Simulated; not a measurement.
C on an anion site across 6 hosts. Calculation: PBE, PAW (plane waves to 420 eV). Charged cells are image-corrected; levels hold to tenths of an eV, spin–orbit coupling is left out, only levels at least 0.1 eV inside the gap count (those within 0.2 eV of an edge may still be shallow), and each defect is the lowest state found from one start.

| host | site at the start | sites, k-points | gap (eV) | localised charge states | levels above the VBM (eV) |
|---|---|---|---|---|---|
| monoclinic HfO2 | the O(2,4-fold) site | 96, 2×2×2 shifted | 4.04 | +1, 0, −1, −2 | (+1/0) 0.96; (0/−1) 1.46; (−1/−2) 1.79 |
| metastable zinc-blende AlN | the N site | 64, 2×2×2 shifted | 3.31 | +1, 0, −1 | (+1/0) 0.28; (0/−1) 1.04 |
| wurtzite AlN | the N site | 96, 2×2×2 shifted | 4.03 | 0, −1 | (0/−1) 0.91 |
| beta Si3N4 | the N(2,3-fold) site | 84, 2×2×2 shifted | 4.25 | 0, −1 | (0/−1) 1.09 |
| rock-salt MgO | the O site | 64, 2×2×2 shifted | 4.46 | +1, 0, −1, −2 | (+1/0) 1.43; (0/−1) 2.46; (−1/−2) 3.38 |
| rock-salt CaO | the O site | 64, 2×2×2 shifted | 3.66 | +1, 0, −1, −2 | (+1/0) 1.24; (0/−1) 2.20; (−1/−2) 3.03 |

The lowest level as a share of the gap (this is (0/−1) in wurtzite AlN and beta Si3N4 but (+1/0) in the other hosts, so the two groups don't compare like with like): metastable zinc-blende AlN: 0.283 / 3.312 = 0.09; wurtzite AlN: 0.907 / 4.034 = 0.22; monoclinic HfO2: 0.96 / 4.04 = 0.24; beta Si3N4: 1.09 / 4.25 = 0.26; rock-salt MgO: 1.43 / 4.46 = 0.32; rock-salt CaO: 1.24 / 3.66 = 0.34.
